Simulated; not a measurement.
# CoGe (space group P2_13, No. 198; non-magnetic; a cell from a computed database, its experimental status unchecked)

```
CELL_PARAMETERS angstrom
      4.56802     0.00000     0.00000
      0.00000     4.56802     0.00000
      0.00000     0.00000     4.56802
ATOMIC_POSITIONS crystal
  Co 0.13833 0.13833 0.13833
  Co 0.36167 0.86167 0.63833
  Co 0.63833 0.36167 0.86167
  Co 0.86167 0.63833 0.36167
  Ge 0.84012 0.84012 0.84012
  Ge 0.65988 0.15988 0.34012
  Ge 0.34012 0.65988 0.15988
  Ge 0.15988 0.34012 0.65988
```

Computed with PBEsol, without spin-orbit coupling, earlier PAW set. Settings: 10×10×10 k-points, 0.05 eV Fermi–Dirac smearing.

* **Volume per atom**: 11.91 Å³
* **Density**: 9.17 g/cm³
* **Band gap**: zero
* **Total energy**: -4673.546 eV/atom (σ→0; compares only within this code and set-up)

Stability against distortions was not tested. Seeded moments were not kept for the base. All final runs are without spin polarisation. The zero or small gap of CoGe can change with the level of theory.
